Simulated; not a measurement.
The starting structures come from a database of crystals and need not be the phases stable at ambient conditions.

## Evanescent states of KGa₃ (I-4m2, not sure to be the ambient phase, 12 atoms a cell, 23.8 Å³ an atom) along the normal of (001)

Method: PBEsol (plane waves, PAW).

No gap correction and no spin-orbit coupling; mid-gap values are interpolated between computed energies.

Energies count from the valence-band top; κ is the least over a 6×6 mesh across the current.

```csv
E (eV),κ (1/Å),where
0.03,0.088,Γ
0.07,0.095,Γ
0.12,0.094,Γ
0.17,0.092,Γ
0.23,0.088,Γ
0.28,0.084,Γ
0.33,0.080,Γ
0.38,0.061,off Γ
```

Question: How thick must the barrier be to attenuate the transmission by 10^6 when the electrodes' Fermi level lies at 0.07 eV, and what attenuation does that film give at 0.17 eV?

Answer: d = 6 ln 10 / (2 × 0.095) = 72.7 Å. At 0.17 eV it gives 6 × 0.092/0.095 = 5.8 decades.
